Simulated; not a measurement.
Antifluorite Rb2S was calculated with PBE0-D3(BJ) (PAW).

Numerical settings: plane-wave cutoff 460 eV, 6×6×6 k mesh, Fermi–Dirac smearing 0.01 eV, scalar-relativistic PAW data made under PBE.

Response to compression and expansion:

```json
[
 {"V (Å³/atom)": "35.188", "P (GPa)": "1.15", "direct gap at Γ (eV)": "4.413", "smallest gap on the k mesh (eV)": "3.872"},
 {"V (Å³/atom)": "36.114", "P (GPa)": "0.56", "direct gap at Γ (eV)": "4.305", "smallest gap on the k mesh (eV)": "3.808"},
 {"V (Å³/atom)": "37.041", "P (GPa)": "0.04", "direct gap at Γ (eV)": "4.202", "smallest gap on the k mesh (eV)": "3.745"},
 {"V (Å³/atom)": "37.840", "P (GPa)": "-0.36", "direct gap at Γ (eV)": "4.118", "smallest gap on the k mesh (eV)": "3.692"},
 {"V (Å³/atom)": "38.893", "P (GPa)": "-0.81", "direct gap at Γ (eV)": "4.012", "smallest gap on the k mesh (eV)": "3.625"}
]
```

The fundamental gap (3.74 eV at the equilibrium volume, on the SCF mesh) lies elsewhere than Γ–Γ.

Spin–orbit coupling is not included.

The program is an electronic-structure code.
